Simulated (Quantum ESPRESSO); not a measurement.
## Input and output of a self-consistent single point for AlInAg2Se4 (I-4, 8 atoms in the cell) (Quantum ESPRESSO)

Level of theory: LDA (PW92), PseudoDojo standard norm-conserving (LDA) pseudopotentials (plane waves; Quantum ESPRESSO 7.5).

Input:

```fortran
&CONTROL
 calculation = 'scf'
 prefix = 'alin(agse2)2'
 outdir = './out'
 pseudo_dir = './'
 tprnfor = .true.
 tstress = .true.
/
&SYSTEM
 ibrav = 0
 nat = 8
 ntyp = 4
 ecutwfc = 90
 occupations = 'smearing'
 smearing = 'fermi-dirac'
 degauss = 0.0036749
/
&ELECTRONS
 conv_thr = 1.0d-10
/
ATOMIC_SPECIES
Al    26.9815  Al.upf
In   114.8180  In.upf
Ag   107.8682  Ag.upf
Se    78.9710  Se.upf
CELL_PARAMETERS {angstrom}
  -3.05921500     3.05921500     5.80238000
   3.05921500    -3.05921500     5.80238000
   3.05921500     3.05921500    -5.80238000
ATOMIC_POSITIONS {crystal}
Al    0.25000000    0.75000000    0.50000000
In    0.00000000    0.00000000    0.00000000
Ag    0.75000000    0.25000000    0.50000000
Ag    0.50000000    0.50000000    0.00000000
Se    0.60177000    0.63750000    0.50415000
Se    0.36250000    0.86665000    0.96427000
Se    0.13335000    0.09762000    0.49585000
Se    0.90238000    0.39823000    0.03573000
K_POINTS {automatic}
3 3 3  0 0 0
```

Output (repeated stretches shortened):

```
     Message from routine setup:
     using ibrav=0 with symmetry is DISCOURAGED, use correct ibrav instead
     G-vector sticks info
     --------------------
     sticks:   dense  smooth     PW     G-vecs:    dense   smooth      PW
     Sum        5155    5155   1403               168975   168975   24167

     bravais-lattice index     =            0
     lattice parameter (alat)  =      13.6774  a.u.
     unit-cell volume          =    1465.8271 (a.u.)^3
     number of atoms/cell      =            8
     number of atomic types    =            4
     number of electrons       =       118.00
     number of Kohn-Sham states=           71
     kinetic-energy cutoff     =      90.0000  Ry
     charge density cutoff     =     360.0000  Ry
     scf convergence threshold =      1.0E-10
     mixing beta               =       0.7000
     number of iterations used =            8  plain     mixing
     Exchange-correlation= SLA  PW   NOGX NOGC
                           (   1   4   0   0   0   0   0)

     crystal axes: (cart. coord. in units of alat)
               a(1) = (  -0.422674   0.422674   0.801681 )
               a(2) = (   0.422674  -0.422674   0.801681 )
               a(3) = (   0.422674   0.422674  -0.801681 )

     reciprocal axes: (cart. coord. in units 2 pi/alat)
               b(1) = (  0.000000  1.182944  0.623689 )
               b(2) = (  1.182944  0.000000  0.623689 )
               b(3) = (  1.182944  1.182944  0.000000 )

     ./Al.upf
     Pseudo is Norm-conserving + core correction, Zval =  3.0
     Using radial grid of 1854 points,  6 beta functions with:

     ./In.upf
     Pseudo is Norm-conserving + core correction, Zval = 13.0
     Using radial grid of 1894 points,  6 beta functions with:

     ./Ag.upf
     Pseudo is Norm-conserving + core correction, Zval = 19.0
     Using radial grid of 1484 points,  6 beta functions with:

     ./Se.upf
     Pseudo is Norm-conserving + core correction, Zval = 16.0
     Using radial grid of 1198 points,  6 beta functions with:

     atomic species   valence    mass     pseudopotential
     Al                3.00    26.98150     Al( 1.00)
     In               13.00   114.81800     In( 1.00)
     Ag               19.00   107.86820     Ag( 1.00)
     Se               16.00    78.97100     Se( 1.00)

      4 Sym. Ops. (no inversion) found

   Cartesian axes

     site n.     atom                  positions (alat units)
         1        Al     tau(   1) = (   0.4226741   0.0000000   0.4008407  )
         2        In     tau(   2) = (   0.0000000   0.0000000   0.0000000  )
         3        Ag     tau(   3) = (   0.0000000   0.4226741   0.4008407  )
         4        Ag     tau(   4) = (   0.0000000   0.0000000   0.8016815  )
         5        Se     tau(   5) = (   0.2281933   0.1979890   0.5893321  )
         6        Se     tau(   6) = (   0.6206631   0.1944808   0.2123494  )
         7        Se     tau(   7) = (   0.1944808   0.2246851  -0.2123494  )
         8        Se     tau(   8) = (  -0.1979890   0.2281933   1.0140308  )

     number of k points=     6  Fermi-Dirac smearing, width (Ry)=  0.0037
                       cart. coord. in units 2pi/alat
        k(    1) = (   0.0000000   0.0000000   0.0000000), wk =   0.0740741
        k(    2) = (   0.3943148   0.3943148   0.0000000), wk =   0.2962963
        k(    3) = (   0.3943148   0.0000000   0.2078964), wk =   0.5925926
        k(    4) = (   0.7886296   0.3943148   0.2078964), wk =   0.5925926
        k(    5) = (  -0.0000000  -0.0000000   0.4157927), wk =   0.1481481
        k(    6) = (  -0.0000000   0.7886296  -0.0000000), wk =   0.2962963

     Dense  grid:   168975 G-vectors     FFT dimensions: (  90,  90,  90)

     Initial potential from superposition of free atoms

     starting charge     117.9940, renormalised to     118.0000

     Self-consistent Calculation

     iteration #  1     ecut=    90.00 Ry     beta= 0.70
     Davidson diagonalization with overlap
     ethr =  1.00E-02,  avg # of iterations =  5.3

     Threshold (ethr) on eigenvalues was too large:
     Diagonalizing with lowered threshold

     Davidson diagonalization with overlap
     ethr =  2.12E-04,  avg # of iterations =  8.2

     total energy              =   -1726.76718052 Ry
     estimated scf accuracy    <       0.25546786 Ry

     iteration #  2     ecut=    90.00 Ry     beta= 0.70
     Davidson diagonalization with overlap
     ethr =  2.16E-04,  avg # of iterations =  2.2

     total energy              =   -1726.81757870 Ry
     estimated scf accuracy    <       0.21325995 Ry

     iteration #  3     ecut=    90.00 Ry     beta= 0.70
     Davidson diagonalization with overlap
     ethr =  1.81E-04,  avg # of iterations =  2.0

     total energy              =   -1726.86538633 Ry
     estimated scf accuracy    <       0.00922101 Ry

   [... 7 blocks of this kind left out ...]

     iteration # 11     ecut=    90.00 Ry     beta= 0.70
     Davidson diagonalization with overlap
     ethr =  9.99E-13,  avg # of iterations =  3.5

     total energy              =   -1726.86826675 Ry
     estimated scf accuracy    <          1.1E-10 Ry

     iteration # 12     ecut=    90.00 Ry     beta= 0.70
     Davidson diagonalization with overlap
     ethr =  1.00E-13,  avg # of iterations =  2.0

     End of self-consistent calculation

          k = 0.0000 0.0000 0.0000 ( 21185 PWs)   bands (ev):

   -83.4881 -83.4817 -47.0755 -47.0750 -47.0598 -47.0598 -47.0505 -47.0505
   -40.5394 -40.5393 -40.5393 -40.5393 -40.5339 -40.5338 -40.5337 -40.5337
   -40.4719 -40.4719 -40.4718 -40.4718 -40.4250 -40.4248 -40.4247 -40.4247
   -40.4147 -40.4147 -40.4146 -40.4146  -7.6314  -7.6314  -7.6293  -7.4462
    -7.4342  -6.3839  -5.3757  -5.3757  -5.3504   0.7144   2.1663   2.7730
     2.8425   3.1579   3.1579   3.1971   3.2527   3.2527   3.4029   3.8527
     3.8527   3.8767   3.9426   4.2194   4.5918   5.0166   5.1768   5.1768
     6.6247   6.6247   6.7741   7.0242   9.3491   9.7985  11.2332  11.2332
    11.4760  11.8814  11.8814  11.9168  11.9561  13.7418  13.7418

          k = 0.3943 0.3943 0.0000 ( 21125 PWs)   bands (ev):

   -83.4881 -83.4817 -47.0755 -47.0750 -47.0598 -47.0598 -47.0505 -47.0505
   -40.5394 -40.5393 -40.5393 -40.5392 -40.5339 -40.5338 -40.5337 -40.5337
   -40.4719 -40.4719 -40.4719 -40.4718 -40.4249 -40.4248 -40.4248 -40.4248
   -40.4147 -40.4146 -40.4146 -40.4146  -7.6446  -7.6359  -7.6323  -7.4450
    -7.4337  -6.0518  -5.5950  -5.4797  -5.4008   0.9907   1.5737   2.6074
     2.8806   2.9373   3.0644   3.1891   3.2783   3.4194   3.4968   3.6637
     3.8291   3.9665   4.2624   4.4813   4.5959   5.2317   5.4313   5.5940
     5.8274   6.3048   6.4617   8.6212   9.6560  10.0134  10.1659  11.4458
    11.7619  11.9056  12.1410  12.3434  12.5684  13.1472  13.6949

   [... 4 blocks of this kind left out ...]

     the Fermi energy is     6.9135 ev

!    total energy              =   -1726.86826675 Ry
     estimated scf accuracy    <          8.8E-12 Ry
     smearing contrib. (-TS)   =      -0.00022267 Ry
     internal energy E=F+TS    =   -1726.86804408 Ry

     The total energy is F=E-TS. E is the sum of the following terms:
     one-electron contribution =   -1099.72576728 Ry
     hartree contribution      =     578.28399424 Ry
     xc contribution           =    -324.46142405 Ry
     ewald contribution        =    -880.96484699 Ry

     convergence has been achieved in  12 iterations

     Forces acting on atoms (cartesian axes, Ry/au):

     atom    1 type  1   force =     0.00000000    0.00000000    0.00000000
     atom    2 type  2   force =     0.00000000    0.00000000   -0.00000000
     atom    3 type  3   force =     0.00000000    0.00000000    0.00000000
     atom    4 type  3   force =     0.00000000    0.00000000    0.00000000
     atom    5 type  4   force =    -0.00576715    0.00302871    0.00324976
     atom    6 type  4   force =     0.00302871    0.00576715   -0.00324976
     atom    7 type  4   force =     0.00576715   -0.00302871    0.00324976
     atom    8 type  4   force =    -0.00302871   -0.00576715   -0.00324976

     Total force =     0.014559     Total SCF correction =     0.000021

          total   stress  (Ry/bohr**3)                   (kbar)     P=      -46.13
  -0.00032137   0.00000000  -0.00000000          -47.28        0.00       -0.00
  -0.00000000  -0.00032137   0.00000000           -0.00      -47.28        0.00
   0.00000000  -0.00000000  -0.00029804            0.00       -0.00      -43.84

   JOB DONE.
```

The run converged in 12 iterations.

The starting cell comes from a database of computed structures (which also holds hypothetical and non-ambient phases and stackings), without a prior relaxation at this level. With a pressure of about -5 GPa the cell is away from its equilibrium volume at this level.

Cost on one core of a shared machine: roughly 3 min.
